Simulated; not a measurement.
Cell and atoms of molten Si$_{26}$O$_{36}$C$_{8}$: The frame is taken from the liquid, at a set temperature of 3300 K (mean kinetic temperature of the stretch 3335 K), run with the CHGNet potential and a short-range wall. O atoms were pushed apart under 1.9 Å during the dynamics, to hinder bonds among them. The volume is set by the preparation, not predicted. It is a model cell: composition and starting density were chosen by hand, and all elements were melted together. Levels lie close to the Fermi energy in this frame, and no moments were tried. The stretch lasted under a few ps.

```
C4O18Si13
1.0
    9.86557     0.00000     0.00000
    0.00000     9.86557     0.00000
    0.00000     0.00000     9.86557
Si O C
26 36 8
Direct
  0.55151   0.15278   0.95020
  0.27195   0.78291   0.63163
  0.24003   0.94073   0.89734
  0.27433   0.37165   0.70385
  0.99969   0.95318   0.89082
  0.18821   0.15204   0.27885
  0.02060   0.77839   0.37827
  0.60176   0.56465   0.61211
  0.71447   0.91413   0.07188
  0.97091   0.34411   0.70119
  0.53647   0.66078   0.02600
  0.93565   0.20046   0.41458
  0.98454   0.68522   0.65762
  0.31722   0.32035   0.47342
  0.06537   0.24083   0.96669
  0.66361   0.06109   0.26502
  0.31114   0.79213   0.17347
  0.66925   0.34275   0.42505
  0.41478   0.08394   0.69207
  0.94851   0.98457   0.44142
  0.16149   0.50258   0.29158
  0.52873   0.44000   0.09213
  0.41150   0.58583   0.78592
  0.83534   0.67196   0.17803
  0.81477   0.41683   0.95652
  0.42922   0.95106   0.43122
  0.01655   0.08412   0.31187
  0.25583   0.64898   0.28638
  0.34747   0.90072   0.27693
  0.38306   0.35037   0.05008
  0.82580   0.53166   0.07963
  0.56015   0.55745   0.87140
  0.63000   0.31013   0.99247
  0.88456   0.90666   0.02138
  0.68256   0.84019   0.49762
  0.15553   0.31453   0.22787
  0.13109   0.29207   0.74667
  0.19820   0.50208   0.57290
  0.29336   0.02214   0.74962
  0.54265   0.11068   0.77894
  0.13979   0.72928   0.73030
  0.62999   0.79222   0.01662
  0.19029   0.16929   0.44952
  0.34081   0.22647   0.63997
  0.00264   0.39292   0.00933
  0.37521   0.68388   0.06326
  0.97791   0.64326   0.47085
  0.48053   0.04958   0.55643
  0.47909   0.34028   0.42468
  0.96756   0.70593   0.25250
  0.85753   0.85720   0.65609
  0.52489   0.99269   0.32030
  0.74262   0.90267   0.26797
  0.31802   0.45350   0.83848
  0.60741   0.04123   0.08228
  0.45245   0.51601   0.61547
  0.93072   0.26203   0.56240
  0.69185   0.45908   0.52323
  0.37452   0.78879   0.49434
  0.59283   0.58109   0.17414
  0.97197   0.50643   0.67022
  0.38945   0.74320   0.75824
  0.37239   0.21123   0.97947
  0.91699   0.13485   0.92476
  0.67093   0.73987   0.55998
  0.23410   0.15141   0.98623
  0.25741   0.49498   0.46208
  0.91319   0.96123   0.68222
  0.86422   0.26676   0.86752
  0.77409   0.18610   0.31579
```

All values below come from PBE, scalar-relativistic without spin-orbit coupling (plane waves to 420 eV, PAW). Sampling: the zone centre alone; Fermi-Dirac width 0.1 eV; no spin polarisation. One k-point is coarse where levels lie close to the Fermi energy, as here: forces can move by some tenths of an eV/Å on a denser mesh.

Task: What static pressure (without the ions' kinetic part) does the frame have on this sampling and cutoff?

Result: 6.00 GPa

Task: Predict the force on each atom.

Result: 
```csv
atom,Fx,Fy,Fz
Si1,-1.11,2.79,-0.84
Si2,-0.67,0.89,-1.05
Si3,-0.40,2.14,2.93
Si4,-2.73,-0.61,0.26
Si5,-3.03,2.71,-0.53
Si6,-0.57,0.49,-1.12
Si7,1.97,0.61,4.38
Si8,4.81,3.40,0.93
Si9,6.71,-2.35,2.47
Si10,-0.49,0.39,1.44
Si11,0.09,-1.09,0.48
Si12,-1.85,0.35,-1.73
Si13,-0.33,-4.20,-0.97
Si14,2.37,-3.22,-2.13
Si15,-0.10,0.03,1.22
Si16,0.55,-2.74,1.87
Si17,-4.10,-3.13,-0.69
Si18,-3.53,-4.68,-5.00
Si19,2.35,3.91,-1.05
Si20,-0.32,-2.82,1.42
Si21,0.39,-0.34,0.61
Si22,-1.07,-4.12,-0.04
Si23,2.08,-2.66,-0.49
Si24,-3.99,-1.42,-2.48
Si25,1.96,0.84,1.03
Si26,-4.00,-4.35,1.62
O27,1.74,0.35,-2.02
O28,-0.11,1.40,-2.72
O29,-1.50,1.16,1.72
O30,0.56,-0.99,0.42
O31,-0.37,0.42,0.44
O32,-1.35,2.43,1.41
O33,-0.12,-0.49,0.71
O34,-2.25,-0.85,-0.12
O35,-0.79,0.18,0.78
O36,0.53,0.79,0.89
O37,-1.51,0.83,0.21
O38,-2.06,1.79,5.99
O39,-5.78,-4.96,2.68
O40,3.53,0.61,4.61
O41,-0.92,-0.49,-1.14
O42,-1.41,-0.33,-1.91
O43,2.48,2.07,0.22
O44,0.99,2.82,0.35
O45,0.90,-0.55,-0.86
O46,1.65,0.25,-1.32
O47,0.75,2.34,3.12
O48,0.72,-2.55,-4.26
O49,1.81,-1.58,-0.52
O50,2.16,-0.98,-4.03
O51,-1.09,-1.47,-0.49
O52,5.30,4.34,-2.21
O53,-0.55,2.94,-4.52
O54,0.34,2.17,-0.99
O55,0.05,1.57,-0.71
O56,-3.94,-0.34,2.21
O57,-0.26,1.31,0.87
O58,1.77,2.24,1.77
O59,1.35,2.01,0.97
O60,-0.86,-0.33,-0.91
O61,-0.42,-0.41,1.48
O62,-0.61,0.42,-0.30
C63,-2.87,0.63,2.07
C64,1.06,2.16,-0.89
C65,-0.68,-2.70,-1.25
C66,3.00,0.31,-0.80
C67,-0.32,-2.20,-4.95
C68,2.43,2.12,1.67
C69,2.33,-3.69,-3.06
C70,-0.67,4.45,2.88
```
(forces in eV/Å)
